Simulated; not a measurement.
```yaml
crystal:
  lattice:
    - [19.00000, 0.00000, 0.00000]
    - [0.00000, 18.00000, 0.00000]
    - [0.00000, 0.00000, 9.97014]
  atoms:
    - { symbol: Ga, position: [0.36980, 0.50000, 0.32145] }
    - { symbol: As, position: [0.38146, 0.50000, 0.57556] }
    - { symbol: Ga, position: [0.43580, 0.38399, 0.65625] }
    - { symbol: As, position: [0.44164, 0.39468, 0.91014] }
    - { symbol: Ga, position: [0.43580, 0.61601, 0.65625] }
    - { symbol: As, position: [0.44164, 0.60532, 0.91014] }
    - { symbol: Ga, position: [0.49924, 0.50000, 0.03255] }
    - { symbol: As, position: [0.49926, 0.50000, 0.27333] }
    - { symbol: Ga, position: [0.56399, 0.38167, 0.32145] }
    - { symbol: As, position: [0.55815, 0.39232, 0.57556] }
    - { symbol: Ga, position: [0.56399, 0.61833, 0.32145] }
    - { symbol: As, position: [0.55815, 0.60768, 0.57556] }
    - { symbol: Ga, position: [0.62616, 0.50000, 0.65625] }
    - { symbol: As, position: [0.61445, 0.50000, 0.91014] }
    - { symbol: H, position: [0.33702, 0.42332, 0.28136] }
    - { symbol: H, position: [0.33702, 0.57668, 0.28136] }
    - { symbol: H, position: [0.30823, 0.50000, 0.63794] }
    - { symbol: H, position: [0.39566, 0.31059, 0.62306] }
    - { symbol: H, position: [0.36859, 0.38714, 0.97060] }
    - { symbol: H, position: [0.47197, 0.32413, 0.97061] }
    - { symbol: H, position: [0.39566, 0.68941, 0.62306] }
    - { symbol: H, position: [0.36859, 0.61286, 0.97060] }
    - { symbol: H, position: [0.47197, 0.67587, 0.97061] }
    - { symbol: H, position: [0.51749, 0.31335, 0.28136] }
    - { symbol: H, position: [0.64330, 0.39003, 0.28139] }
    - { symbol: H, position: [0.59477, 0.32538, 0.63795] }
    - { symbol: H, position: [0.51749, 0.68665, 0.28136] }
    - { symbol: H, position: [0.64330, 0.60997, 0.28139] }
    - { symbol: H, position: [0.59477, 0.67462, 0.63795] }
    - { symbol: H, position: [0.70645, 0.50000, 0.62307] }
    - { symbol: H, position: [0.65717, 0.43700, 0.97061] }
    - { symbol: H, position: [0.65717, 0.56300, 0.97061] }
```

Levels: PBE (plane waves to 420 eV, PAW); PBE with spin-orbit coupling; r2SCAN (plane waves to 500 eV, PAW). Unmarked values and the geometry are of the first. Mesh 1×1×4. No spin polarisation. Isolated but for its images some 11 Å away. A model structure. Symmetry and one short period hold its shape; lower forms weren't sought. Values not marked SOC lack spin–orbit coupling. Buckling under compression is shut out by symmetry and the short period.

Q: Say what this body is, and give its properties.

A: H-capped GaAs nanowire along [111], 14 atoms a period besides the caps. An idealised model, cut from the bulk lattice.
| Property | Result |
|---|---|
| largest distance between nuclei across the axis | 7.57 Å |
| energy over the bulk GaAs and H2 molecule | +436 meV per atom other than the caps |
| PBE gap | 3.27 eV, indirect, from Γ to k = 0.417 × 2π/c |
| electron mass along the axis (PBE) | 4.0 mₑ |
| hole mass along the axis (PBE) | 0.46 mₑ |
| valence and conduction edges under the vacuum level (PBE) | 5.87 and 2.60 eV |
| PBE+SOC gap at this geometry | 3.25 eV |
| r2SCAN gap at this geometry | 3.65 eV |
| axial stiffness dF/dε | 14 nN |
